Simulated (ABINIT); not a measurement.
# ABINIT run on Mo₃Si (Pm-3n, 8 atoms in the cell): self-consistent single point

Level of theory: PBE, norm-conserving pseudopotentials (PseudoDojo nc-sr-05 PBE standard) (plane waves; ABINIT).

This input was run:

```
# Mo3Si, PseudoDojo nc-sr-05 PBE standard
pp_dirpath "./"
pseudos "Si.upf, Mo.upf"
acell 4.9389000000 4.9389000000 4.9389000000 Angstrom
rprim
         1.0000000000    0.0000000000    0.0000000000
         0.0000000000    1.0000000000    0.0000000000
         0.0000000000    0.0000000000    1.0000000000
natom 8
ntypat 2
znucl 14 42
typat 1 1 2 2 2 2 2 2
xred
         0.5000000000    0.5000000000    0.5000000000
         0.0000000000    0.0000000000    0.0000000000
         0.2500000000    0.0000000000    0.5000000000
         0.5000000000    0.2500000000    0.0000000000
         0.5000000000    0.7500000000    0.0000000000
         0.7500000000    0.0000000000    0.5000000000
         0.0000000000    0.5000000000    0.7500000000
         0.0000000000    0.5000000000    0.2500000000
ecut 1088 eV
ixc 11
occopt 7
tsmear 0.00734986
nband 58
kptopt 1
ngkpt 5 5 5
nshiftk 1
shiftk 0 0 0
nstep 80
tolvrs 1.0e-11
prtwf 0
prtden 0
prtvol 1
```

Output, abridged:

```
 Symmetries : space group Pm -3 n (#223); Bravais cP (primitive cubic)

 -outvars: echo values of preprocessed input variables --------
            acell      9.3331683977E+00  9.3331683977E+00  9.3331683977E+00 Bohr
             ecut      3.99832660E+01 Hartree
              ixc          11
         kptrlatt        5    0    0      0    5    0      0    0    5
          kptrlen      4.66658420E+01
            natom           8
            nband          58
            ngfft          54      54      54
             nkpt          10
            nstep          80
             nsym          48
           ntypat           2
           occopt           7
          spgroup         223
           tolvrs      1.00000000E-11
           tsmear      7.34986000E-03 Hartree
            typat      1  1  2  2  2  2  2  2
             xred      5.0000000000E-01  5.0000000000E-01  5.0000000000E-01
                       0.0000000000E+00  0.0000000000E+00  0.0000000000E+00
                       2.5000000000E-01  0.0000000000E+00  5.0000000000E-01
                       5.0000000000E-01  2.5000000000E-01  0.0000000000E+00
                       5.0000000000E-01  7.5000000000E-01  0.0000000000E+00
                       7.5000000000E-01  0.0000000000E+00  5.0000000000E-01
                       0.0000000000E+00  5.0000000000E-01  7.5000000000E-01
                       0.0000000000E+00  5.0000000000E-01  2.5000000000E-01
            znucl       14.00000   42.00000

== DATASET  1 ==================================================================

 Exchange-correlation functional for the present dataset will be:
  GGA: Perdew-Burke-Ernzerhof functional - ixc=11
 Citation for XC functional:
  J.P.Perdew, K.Burke, M.Ernzerhof, PRL 77, 3865 (1996)

 Real(R)+Recip(G) space primitive vectors, cartesian coordinates (Bohr,Bohr^-1):
 R(1)=  9.3331684  0.0000000  0.0000000  G(1)=  0.1071448  0.0000000  0.0000000
 R(2)=  0.0000000  9.3331684  0.0000000  G(2)=  0.0000000  0.1071448  0.0000000
 R(3)=  0.0000000  0.0000000  9.3331684  G(3)=  0.0000000  0.0000000  0.1071448
 Unit cell volume ucvol=  8.1299393E+02 bohr^3
 Angles (23,13,12)=  9.00000000E+01  9.00000000E+01  9.00000000E+01 degrees

 getcut: wavevector=  0.0000  0.0000  0.0000  ngfft=  54  54  54
         ecut(hartree)=     39.983   => boxcut(ratio)=   2.03264

12 -101130 2 -1 1510                          pspcod,pspxc,lmax,lloc,mmax
     nproj     2     2     2

12 -101130 2 -1 1640                          pspcod,pspxc,lmax,lloc,mmax
     nproj     2     2     2

   1.05273811E+04                                ecore*ucvol(ha*bohr**3)

_setup2: Arith. and geom. avg. npw (full set) are    9823.912    9823.904

--- !BeginCycle
solver: {iscf: 7, nstep: 80, nline: 4, wfoptalg: 0, }
tolerances: {tolvrs: 1.00E-11, }
...

     iter   Etot(hartree)      deltaE(h)  residm     vres2
 ETOT  1  -429.61738514609    -4.296E+02 1.239E-01 1.174E+03
 ETOT  2  -430.06118783114    -4.438E-01 3.848E-02 9.180E+02
 ETOT  3  -430.22795888487    -1.668E-01 1.571E-02 8.007E+00
 ETOT  4  -430.23013065625    -2.172E-03 6.283E-03 5.173E-01
 ETOT  5  -430.23030292491    -1.723E-04 7.571E-03 2.007E-03
 ETOT  6  -430.23031490422    -1.198E-05 8.070E-03 1.061E-03
   [... 4 lines left out ...]
 ETOT 11  -430.23031740385    -2.826E-09 5.847E-04 6.296E-08
 ETOT 12  -430.23031740447    -6.212E-10 1.741E-03 4.461E-10
 ETOT 13  -430.23031740460    -1.327E-10 4.754E-04 1.991E-09
 ETOT 14  -430.23031740464    -3.769E-11 1.333E-03 7.300E-11
 ETOT 15  -430.23031740459     4.758E-11 3.054E-04 4.324E-12

 At SCF step   15       vres2   =  4.32E-12 < tolvrs=  1.00E-11 =>converged.

 Cartesian components of stress tensor (hartree/bohr^3)
  sigma(1 1)=  1.69967255E-04  sigma(3 2)=  0.00000000E+00
  sigma(2 2)=  1.69967255E-04  sigma(3 1)=  0.00000000E+00
  sigma(3 3)=  1.69967255E-04  sigma(2 1)=  0.00000000E+00

 ----iterations are completed or convergence reached----

 reduced coordinates (array xred) for    8 atoms
       0.500000000000      0.500000000000      0.500000000000
       0.000000000000      0.000000000000      0.000000000000
       0.250000000000      0.000000000000      0.500000000000
       0.500000000000      0.250000000000      0.000000000000
       0.500000000000      0.750000000000      0.000000000000
       0.750000000000      0.000000000000      0.500000000000
       0.000000000000      0.500000000000      0.750000000000
       0.000000000000      0.500000000000      0.250000000000
 cartesian forces (eV/Angstrom) at end:
    1     -0.00000000000000    -0.00000000000000    -0.00000000000000
    2     -0.00000000000000    -0.00000000000000    -0.00000000000000
    3      0.00000000000000    -0.00000000000000    -0.00000000000000
    4     -0.00000000000000     0.00000000000000    -0.00000000000000
    5     -0.00000000000000     0.00000000000000    -0.00000000000000
    6     -0.00000000000000    -0.00000000000000    -0.00000000000000
    7     -0.00000000000000    -0.00000000000000    -0.00000000000000
    8     -0.00000000000000    -0.00000000000000     0.00000000000000
 frms,max,avg= 1.2563950E-29 3.5964594E-29   0.000E+00  0.000E+00  0.000E+00 e/A
 length scales=  9.333168397709  9.333168397709  9.333168397709 bohr
              =  4.938900000000  4.938900000000  4.938900000000 angstroms
 Fermi (or HOMO) energy (hartree) =   0.56789   Average Vxc (hartree)=  -0.47954
 Eigenvalues (hartree) for nkpt=  10  k points:
 kpt#   1, nband= 58, wtk=  0.00800, kpt=  0.0000  0.0000  0.0000 (reduced coord)
  -1.68496   -1.68126   -1.68126   -1.67032   -1.67032   -1.67032   -0.77133   -0.77133
  -0.76457   -0.73731   -0.73731   -0.73731   -0.72079   -0.72079   -0.72079   -0.71997
  -0.71997   -0.71997   -0.71567   -0.71567   -0.71567   -0.69026   -0.69026   -0.69026
   0.18630    0.24473    0.37696    0.37696    0.37696    0.39237    0.39237    0.39237
   0.40095    0.40095    0.41796    0.45856    0.45856    0.45856    0.46297    0.49114
   0.49114    0.49114    0.51191    0.51191    0.61135    0.61135    0.61135    0.63683
   0.65052    0.65052    0.66054    0.66054    0.66061    0.66331    0.66331    0.66337
   0.66381    0.66383
      occupation numbers for kpt#   1
   2.00000    2.00000    2.00000    2.00000    2.00000    2.00000    2.00000    2.00000
   2.00000    2.00000    2.00000    2.00000    2.00000    2.00000    2.00000    2.00000
   2.00000    2.00000    2.00000    2.00000    2.00000    2.00000    2.00000    2.00000
   2.00000    2.00000    2.00000    2.00000    2.00000    2.00000    2.00000    2.00000
   2.00000    2.00000    2.00000    2.00000    2.00000    2.00000    2.00000    2.00000
   2.00000    2.00000    2.00000    2.00000    0.00000    0.00000    0.00000    0.00000
   0.00000    0.00000    0.00000    0.00000    0.00000    0.00000    0.00000    0.00000
   0.00000    0.00000
 prteigrs : prtvol=0 or 1, do not print more k-points.

--- !EnergyTerms
comment             : Components of total free energy in Hartree
kinetic             :  1.37180175245625E+02
hartree             :  6.83818959915959E+01
xc                  : -6.51679764904490E+01
Ewald energy        : -3.50248827173563E+02
psp_core            :  1.29489048876926E+01
local_psp           : -2.85831995200712E+02
non_local_psp       :  5.25100733861488E+01
internal            : -4.30227749353663E+02
'-kT*entropy'       : -2.56805093011492E-03
total_energy        : -4.30230317404593E+02
total_energy_eV     : -1.17071623151060E+04
band_energy         : -2.70848825442855E+01
...

-Cartesian components of stress tensor (GPa)         [Pressure= -5.0006E+00 GPa]
- sigma(1 1)=  5.00060843E+00  sigma(3 2)=  0.00000000E+00
- sigma(2 2)=  5.00060843E+00  sigma(3 1)=  0.00000000E+00
- sigma(3 3)=  5.00060843E+00  sigma(2 1)=  0.00000000E+00

 Calculation completed.
```

The run converged in 15 iterations.

The starting cell has typed, rounded lattice constants, without a prior relaxation at this level. Its lattice was rescaled by a random factor within 2.5 % of one. Spin polarisation is off. With a pressure of about -5 GPa the cell is away from its equilibrium volume at this level.

Cost on one core of a shared machine: roughly 8 min.
